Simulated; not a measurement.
System: cubic perovskite TlCdF3. Method: PBE0 (plane waves, PAW).

Input:

Input:
```yaml
crystal:
  lattice:
    - [4.4, 0.0, 0.0]
    - [0.0, 4.4, 0.0]
    - [0.0, 0.0, 4.4]
  atoms:
    - { symbol: Tl, position: [0.0, 0.0, 0.0] }
    - { symbol: Cd, position: [0.5, 0.5, 0.5] }
    - { symbol: F, position: [0.5, 0.0, 0.5] }
    - { symbol: F, position: [0.0, 0.5, 0.5] }
    - { symbol: F, position: [0.5, 0.5, 0.0] }
basis:
  ecutwfc: 460
  ecutrho_ratio: 4
  xc_grid: 2
kpoints:
  mp_grid: { grid: [6, 6, 6] }
hamiltonian:
  xc: pbe0
  dispersion: none
  pseudopotentials: { kind: paw }
scf:
  occupations: { method: fermi_dirac, width: 0.01 }
  convergence: { dr2_threshold: 0.0000000005 }
output:
  forces: true
  stress: true
  eigenvalues: true
```

**Question.** How many irreducible k-points, plane waves at Γ does the program set up, and what pressure does the run end with?

**Answer.** 20 irreducible k-points, 1935 plane waves at Γ; P = 2.02 GPa, so the cell is compressed on average and its volume would grow at this level.

Output (set-up and result lines):

```
WARN output.stress: scf.exx.energy_threshold = 1e-6 eV is looser than the 5e-8 eV advised for a stress under a hybrid functional (1e-8 eV for each atom of the …
Crystal: 5 atoms, lattice volume = 85.184 Å³
Basis set: ecut = 460 eV, 1935 PW (Γ), exchange–correlation on 64×64×64 points (8 copies of the dense FFT grid, shifted against one another)
Bands: 33, of which v1, the nominal top of the filled ones, is band 27 counted from 1 (26 counted from 0)
Symmetry: 48 space group operations
Space group: Pm-3m (ITA 221), of the structure as read, at distance tolerance 4.4e-5 Å
k-points: 20 of 216
Functional: x = pbe(κ = 0.804, μ = 0.2195149727645171), c = pbe(β = 0.06672455060314922), warm-up for x = 0.75 pbe(κ = 0.804, μ = 0.2195149727645171) + 0.25 exact, c = pbe(β = 0.06672455060314922)
SCF iter   1: F=—  HF=-22125.428679 eV  |F-HF|=—  |Δ(HF+E_count)|=         —  Δρ=1.65e-3  dr2=1.74e-3
SCF iter   2: F=-22125.429366 eV  HF=-22125.429240 eV  |F-HF|=1.26e-4  |Δ(HF+E_count)|=   5.61e-4  Δρ=7.00e-4  dr2=1.35e-4
Crystal: 5 atoms, lattice volume = 85.184 Å³
Initial density: handed on by an earlier stage of this run
Functional: x = 0.75 pbe(κ = 0.804, μ = 0.2195149727645171) + 0.25 exact, c = pbe(β = 0.06672455060314922)
  ...
Crystal: 5 atoms, lattice volume = 85.184 Å³
SCF iter   5: F=—  HF=-22128.755220 eV  |F-HF|=—  |Δ(HF+E_count)|=   9.86e-9  Δρ=1.40e-6  dr2=5.55e-10
SCF iter   6: F=-22128.755220 eV  HF=-22128.755220 eV  |F-HF|=2.18e-11  |Δ(HF+E_count)|=  2.40e-10  Δρ=2.69e-7  dr2=8.84e-11
SCF 3 converged in 6 iterations: F = -22128.755220 eV  dr2 = 8.84e-11
Free energy (F): -22128.755221 eV
Internal energy: -22128.755221 eV  (E = F + TS)
E sigma→0 (E₀):  -22128.755221 eV
Fermi energy:    6.717147 eV
--- Forces (eV/Å), atoms counted from 1 ---
  atom   1  Tl    -0.00000000     0.00000000    -0.00000000
  atom   2  Cd     0.00000000    -0.00000000     0.00000000
  atom   3  F      0.00000000    -0.00000000    -0.00000000
  atom   4  F      0.00000000    -0.00000000     0.00000000
  atom   5  F     -0.00000000    -0.00000000    -0.00000000
--- Stress (GPa, compression-positive) ---
        2.023429      -0.000000      -0.000000
       -0.000000       2.023429      -0.000000
        0.000000       0.000000       2.023429
  P = ⅓ Tr σ = 2.0234 GPa (20.234 kbar)
```

The PAW data were made under PBE.

Note: cell and atoms aren't relaxed at this level (pressure 2.0 GPa).

The program is a code for electronic structure.
